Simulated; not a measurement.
Step 1 of the relaxation of Mg on the Ga site + N vacancy in wurtzite GaN, charge 0: positions (Å) and forces (eV/Å). Level of theory: PBE, PAW (plane waves to 420 eV). 2×2×2 shifted k-points, no spin polarisation. The relaxation began from the geometry relaxed at the charge before, with small random moves.

```
95
Lattice="9.6554 0.0000 0.0000 0.0000 11.1491 0.0000 0.0000 0.0000 10.4862" Properties=species:S:1:pos:R:3:forces:R:3 pbc="T T T"
Mg    -0.0131     1.8299     5.0553    0.1183    0.7488    0.9141
Ga     0.0000     3.7414     2.6357   -0.0574   -0.0349    0.1899
Ga     1.6260     0.9221     2.6268   -0.0587   -0.0721    0.0888
Ga     1.6376     4.6516     5.2035   -0.6941    0.1837    0.5457
N      0.0012     1.8562     1.9879   -0.0257    0.1477    0.0805
N     -0.0014     3.8376     4.6014    0.3701   -0.5771   -0.5568
N      1.6469     0.8918     4.5697    0.7455   -0.3814   -0.0444
N      1.6164     4.6520     1.9756    0.0261    0.0314   -0.0682
Ga     0.0027     1.8618    10.5055   -0.2232   -0.0760   -0.3620
Ga    -0.0242     3.8657     7.9374    0.2362   -1.4970   -0.7485
Ga     1.7366     0.8262     7.9535   -1.2504    1.0805   -0.9397
Ga     1.6311     4.6552    10.4953   -0.2257   -0.1650   -0.0316
N     -0.0046     3.7132     9.8456    0.0752    0.4031    0.6443
N      1.6021     0.9311     9.8486    0.4371   -0.2152    0.6801
N      1.5882     4.6633     7.2183    0.4520    0.1354   -0.0892
Ga     0.0046     7.4366     5.2312   -0.1154   -0.0200    0.0026
Ga    -0.0022     9.2853     2.6265    0.0406    0.1835   -0.0365
Ga     1.6089     6.5065     2.6243    0.0840    0.0461    0.0512
Ga     1.6297    10.1821     5.2012   -0.1593    0.8725    0.0769
N      0.0041     7.4353     1.9740   -0.0322   -0.0770   -0.0249
N      0.0037     9.2956     4.5954   -0.1275   -0.2291    0.0117
N      1.6199     6.5255     4.5995    0.0749   -0.0237   -0.1608
N      1.6139    10.2142     1.9657   -0.0570   -0.1255    0.0550
Ga     0.0052     7.4261    10.4932   -0.0034    0.0720   -0.0829
Ga    -0.0025     9.2780     7.8681    0.0026    0.4018   -0.1414
Ga     1.6097     6.5296     7.8642    0.1079   -0.2587   -0.1139
Ga     1.6082    10.1994    10.4950    0.0114    0.1774    0.0473
N      0.0051     7.4328     7.2137   -0.1457    0.0831   -0.0230
N      0.0009     9.2917     9.8366    0.0255   -0.2161   -0.0061
N      1.6120     6.4996     9.8311    0.0010    0.1463    0.1376
N      1.5991    10.2294     7.1745    0.2694   -0.7290    0.4782
Ga     3.1932     1.8725     5.2271   -0.1177   -0.5681    0.0699
Ga     3.2169     3.7202     2.6276    0.0474   -0.0724   -0.1403
Ga     4.8236     0.9271     2.6280    0.0477    0.1121   -0.0100
Ga     4.8314     4.6439     5.2306    0.1411   -0.0571    0.1106
N      3.2175     1.8626     1.9713    0.1531    0.0849   -0.0119
N      3.2182     3.7220     4.5956    0.2421   -0.0032   -0.0966
N      4.8306     0.9376     4.5977   -0.5262   -0.1289   -0.0625
N      4.8294     4.6402     1.9753   -0.0461    0.1220   -0.0115
Ga     3.2379     1.8718    10.5015   -0.2179   -0.0667   -0.0917
Ga     3.2210     3.7270     7.8692   -0.4018    0.1283   -0.0438
Ga     4.8260     0.9166     7.8704    0.0655    0.5286   -0.3862
Ga     4.8275     4.6579    10.4907    0.0156   -0.1281   -0.0128
N      3.1893     1.8920     7.2240    0.5566   -0.4918   -0.0642
N      3.2246     3.7219     9.8370    0.0409    0.0034    0.0968
N      4.8330     0.9300     9.8334   -0.1133   -0.0145    0.0339
N      4.8242     4.6383     7.2105   -0.0165    0.1462    0.0268
Ga     3.2264     7.4257     5.2266    0.0155    0.0509    0.1272
Ga     3.2240     9.2921     2.6200   -0.0816   -0.0373   -0.0363
Ga     4.8327     6.5006     2.6176   -0.0453   -0.0202   -0.0110
Ga     4.8244    10.2190     5.2254    0.0627    0.1332    0.0339
N      3.2262     7.4333     1.9679   -0.0495   -0.0276    0.0570
N      3.2272     9.2743     4.5911    0.2405   -0.1271   -0.1119
N      4.8252     6.4941     4.5882    0.0306   -0.0034   -0.0213
N      4.8225    10.2235     1.9721    0.0971   -0.0354   -0.0105
Ga     3.2176     7.4316    10.4916    0.0422    0.0328   -0.1033
Ga     3.2321     9.2705     7.8623   -0.1936    0.1723   -0.1994
Ga     4.8286     6.4992     7.8701   -0.0447   -0.0564   -0.2378
Ga     4.8300    10.2235    10.4891   -0.0165   -0.0374    0.0043
N      3.2176     7.4315     7.2104    0.1591   -0.0432   -0.0174
N      3.2229     9.2912     9.8291   -0.0300   -0.0119    0.0605
N      4.8290     6.5064     9.8299   -0.0263    0.0119    0.1721
N      4.8263    10.2277     7.2085   -0.0820   -0.1063    0.0325
Ga     6.4028     1.8522     5.2072    0.9112   -0.1384    0.1095
Ga     6.4387     3.7222     2.6263    0.0144   -0.1343    0.0522
Ga     8.0323     0.9133     2.6303   -0.0482    0.0441    0.0916
Ga     8.0699     4.6479     5.2405   -0.3168    0.1806   -0.1143
N      6.4308     1.8620     1.9646   -0.0452    0.0219    0.2178
N      6.4432     3.7143     4.5999   -0.0522    0.1306   -0.1205
N      8.0052     0.8625     4.5898   -0.9716    0.4782   -0.4289
N      8.0371     4.6515     1.9743    0.0296    0.1099   -0.0463
Ga     6.4180     1.8756    10.5003    0.4014   -0.2117   -0.0996
Ga     6.4283     3.7260     7.8761    0.0212   -0.2789   -0.1528
Ga     7.9104     0.8522     7.8891    1.6419    0.9778    0.1962
Ga     8.0308     4.6579    10.5013    0.1260   -0.2087   -0.0133
N      6.4676     1.8779     7.1844   -1.0358   -0.1000    0.2874
N      6.4344     3.7187     9.8416   -0.0771    0.1303    0.0029
N      8.0488     0.9282     9.8515   -0.3679   -0.1309    0.1480
N      8.0186     4.6140     7.2010    0.0432    0.9460    0.3493
Ga     6.4259     7.4344     5.2262    0.1203    0.0026    0.0825
Ga     6.4329     9.2824     2.6187    0.0630    0.2183    0.1323
Ga     8.0441     6.5147     2.6190    0.0616   -0.1465    0.2053
Ga     8.0460    10.2394     5.2359   -0.1460   -0.4533    0.0654
N      6.4390     7.4357     1.9683   -0.0699   -0.0841   -0.0305
N      6.4251     9.2815     4.5964    0.0434   -0.0040   -0.0560
N      8.0397     6.5245     4.5991   -0.0627   -0.0298   -0.0532
N      8.0472    10.2160     1.9738   -0.0482   -0.2406   -0.0833
Ga     6.4360     7.4277    10.4876    0.0080    0.1146   -0.0914
Ga     6.4206     9.2785     7.8622   -0.0106   -0.0499   -0.0268
Ga     8.0443     6.5290     7.8616   -0.1379   -0.3504   -0.1776
Ga     8.0453    10.1980    10.4954   -0.0060    0.3409   -0.0272
N      6.4294     7.4319     7.2081   -0.0267   -0.0437    0.0632
N      6.4313     9.2913     9.8342   -0.0018   -0.1175    0.0541
N      8.0502     6.5005     9.8343   -0.0303    0.1195    0.0071
N      8.0258    10.2146     7.2311    0.1188   -0.5970   -0.2627
```

The cell's energy here lies 0.81 eV above the relaxed end, reached after 5 steps.
